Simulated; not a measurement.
A geometry from early in the relaxation of Li on the 1x1 (111) surface of fcc Pd, one in a 1x1 cell, started at the site 'hollow Pd-Pd-Pd over Pd at depth 4.5 Å'.

```xyz
5
Lattice="2.7886 0.0000 0.0000 -1.3943 2.4150 0.0000 0.0000 0.0000 26.0000" Properties=species:S:1:pos:R:3 pbc="T T T"
Pd     0.0000     1.6100     9.5922
Pd     1.3943     0.8050    11.8697
Pd     0.0000     0.0000    14.1303
Pd     0.0000     1.6100    16.4078
Li     1.3943     0.8050    18.6279
```

Model: 5-atom slab, 6.8 Å thick at the start under the adsorbate (thin: gaps and levels are the slab's own), 12x12x1 mesh, Fermi-Dirac 0.1 eV, dipole correction, one frame; symmetry of the start imposed; no spin, no spin-orbit, no U, no dispersion correction.

**Question.** Which of the free atoms feel forces over three tenths of the largest in PBE, and what are they? Held atoms (counted from 1): 1, 2.

**Answer.** 

| atom | Fx (eV/Å) | Fy | Fz |
|---|---|---|---|
| Pd4 | 0.00 | 0.00 | 0.76 |
| Li5 | 0.00 | 0.00 | -0.59 |
